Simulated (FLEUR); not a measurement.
A self-consistent single point of Y (P-3m1, 2 atoms in the cell) with FLEUR.

Method: PBE, all-electron FLAPW (FLEUR), scalar-relativistic valence.

The change in words: lattice scaled by 0.98; kpt_div: 5 5 3 → 2 2 1; kpt_gamma: false → true. Reference geometry:
```yaml
crystal:
  lattice:
    - [1.81953, -3.15151, 0.00000]
    - [1.81953, 3.15151, 0.00000]
    - [0.00000, 0.00000, 5.71281]
  atoms:
    - { symbol: Y, position: [0.33333, 0.66667, 0.25875] }
    - { symbol: Y, position: [0.66667, 0.33333, 0.75000] }
```

Reference input (self-consistent single point, DFT, PBE, all-electron FLAPW (FLEUR), scalar-relativistic valence): Kmax = 3.8 1/bohr; GmaxXC = 11.4 1/bohr; xcFunctional = pbe; jspins = 1; l_soc = F; mode = hist; fermiSmearingEnergy = 0.00367493 Htr; mesh (inpgen div1-3) = 5 5 3; inpgen gamma flag = false; Gmax = 11.4 1/bohr; numbands = 0; maxIterBroyd = 40. This run's input differs from it in these lines:

```diff
@@ -3,5 +3,5 @@
 &input film=f /
-3.4384040657 -5.9554905387 0.0000000000
-3.4384040657 5.9554905387 0.0000000000
-0.0000000000 0.0000000000 10.7956463020
+3.3696356210 -5.8363800986 0.0000000000
+3.3696356210 5.8363800986 0.0000000000
+0.0000000000 0.0000000000 10.5797337539
 1.0
@@ -14,3 +14,3 @@
 &comp jspins=1 /
-&kpt div1=5 div2=5 div3=3 /
+&kpt div1=2 div2=2 div3=1 gamma=t /
 &end /
@@ -43,5 +43,5 @@
          <bravaisMatrix>
-            <row-1>    3.4384040656999999    -5.9554905387000003     0.0000000000000000</row-1>
-            <row-2>    3.4384040656999999     5.9554905387000003     0.0000000000000000</row-2>
-            <row-3>    0.0000000000000000     0.0000000000000000    10.7956463019999997</row-3>
+            <row-1>    3.3696356210000000    -5.8363800986000003     0.0000000000000000</row-1>
+            <row-2>    3.3696356210000000     5.8363800986000003     0.0000000000000000</row-2>
+            <row-3>    0.0000000000000000     0.0000000000000000    10.5797337538999994</row-3>
          </bravaisMatrix>
```

Log, with long lists cut:

```
      Welcome to FLEUR        (www.flapw.de)
      MaX-Release 8.1          (www.max-centre.eu)

 ========== k-point set info ==========
 Selected k-point list: default-1
 k-point list type: mesh
 2 x 2 x 1
 Number of k points: 2

 ------------Calculation Setup---------------------------
 Number of basis functions:          403
 Instability in determination of fermi-level,
 doubled temperature broading to continue
 Instability in determination of fermi-level,
 doubled temperature broading to continue
 Instability in determination of fermi-level,
 doubled temperature broading to continue
 Instability in determination of fermi-level,
 doubled temperature broading to continue
 Instability in determination of fermi-level,
 doubled temperature broading to continue
 Instability in determination of fermi-level,
 doubled temperature broading to continue
 Instability in determination of fermi-level,
 doubled temperature broading to continue
 Instability in determination of fermi-level,
 doubled temperature broading to continue
 Instability in determination of fermi-level,
 doubled temperature broading to continue
 Instability in determination of fermi-level,
 doubled temperature broading to continue
 Instability in determination of fermi-level,
 doubled temperature broading to continue
 Instability in determination of fermi-level,
 doubled temperature broading to continue
 Instability in determination of fermi-level,
 doubled temperature broading to continue
 Instability in determination of fermi-level,
 doubled temperature broading to continue
 Instability in determination of fermi-level,
 doubled temperature broading to continue
 Instability in determination of fermi-level,
 doubled temperature broading to continue
 Instability in determination of fermi-level,
 doubled temperature broading to continue
 Instability in determination of fermi-level,
 doubled temperature broading to continue
 Instability in determination of fermi-level,
 doubled temperature broading to continue
 Instability in determination of fermi-level,
 doubled temperature broading to continue
 Instability in determination of fermi-level,
 doubled temperature broading to continue
**************FLEUR-Error*****************
Error message: Determination of fermi-level did not converge
Error occurred in subroutine: ef_newton
Hint: change temp. broad., set gauss = T, or use finer k mesh
Error from PE:0/1
 Last known location:
```

The program stopped with an error. 

The starting cell has typed, rounded lattice constants, without a prior relaxation at this level. Its lattice was rescaled by up to half a per cent. One atom was moved a little off its site on purpose. For this run, on top of that: lattice scaled by 0.98. Values depend on the basis (sphere radii, cutoffs, local orbitals), which need not be converged.
